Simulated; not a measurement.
The reference is PbTiO3 in the cubic perovskite structure (space group Pm-3m, No. 221; a = 3.936 Å).

Now apply this change: a hydrostatic pressure of 30 GPa.

Levels (PAW, earlier PAW set): r2SCAN (500 eV, no spin-orbit coupling); HSE06 (420 eV, no spin-orbit coupling).

The geometry is relaxed with r2SCAN.

```
Quantity          Result
---------------  -------
r2SCAN band gap  1.71 eV
```

### Question
What does HSE06 give at this geometry for the band gap?

### Answer
The band gap increases by 0.79 eV to 2.50 eV.

Single points use the geometry relaxed with r2SCAN. Their cutoffs differ, which shifts pressures a little. The hybrid gap comes from the SCF mesh plus the semilocal run's edge points and a few special points and is an upper bound. With Pb present, leaving out spin-orbit coupling can change the band edges. Load acts through the strain it causes; cell and atoms are relaxed under it. Whether these cells are dynamically stable was not tested. Competing high-pressure phases were not computed. The final runs are not spin-polarised. Many cubic perovskites are stable only at high temperature; tilts and polar distortions were not tested. This is not the structure that PbTiO3 has at room temperature and ambient pressure.
